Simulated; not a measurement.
Take NaF in the rock salt structure (space group Fm-3m, No. 225; a = 4.702 Å) as the base. Axes: x, y, z lie along the cube axes.

Perturbation: a free-standing slab of 3 layers (6 atoms, 2 a layer) is cut normal to the z axis, with 15 Å of vacuum and the in-plane cell held at bulk.

Method: PBE (PAW, spin-orbit coupling left out).

Give the band edges at the high-symmetry points of the new zone, measured from its valence-band maximum.


| point | valence edge (eV) | conduction edge (eV) |
|---|---|---|
| Γ | 0.00 | 5.57 |
| X | -0.09 | 9.01 |
| M | -0.12 | 11.63 |

The gap is 5.57 eV, direct at Γ.

No phonon test of stability was made. Labels are those of the standard path for the cell's own space group.
